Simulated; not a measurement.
Formation energy of the localised charge states of Li on the Ga site (Li_Ga) in wurtzite GaN (start: the Ga site; 96-site cell, 2×2×2 shifted sampling) against the Fermi level, Ga-rich (Δμ(Ga) = 0.00 eV, Δμ(Li) = -0.65 eV, bounded by LiGa (Fd-3m); only phases computed here count, gases as isolated molecules at 0 K). Calculation: PBE, PAW (plane waves to 420 eV).

Charges from +1 to −2 were run; one beyond them could lie lower near a band edge.

Cell and caveats: 96-site cell; 2×2×2 shifted k-points; host gap 1.71 eV; charged states image-corrected; corrections pass 1 eV, so highly charged states may be off by several tenths; flagged in the runs: a host whose relaxation on this sampling wasn't shown to rest.

Left out: charge +1 (carrier in host band states); charge 0 (carrier in host band states).

```csv
E_F − E_VBM (eV),q = −1,q = −2
0.00,4.35,5.05
0.21,4.14,4.62
0.43,3.92,4.19
0.64,3.71,3.77
0.86,3.50,3.34
1.07,3.28,2.91
1.28,3.07,2.48
1.50,2.85,2.06
1.71,2.64,1.63
```

Crossings of the lowest lines: (−1/−2) at 0.70 eV.
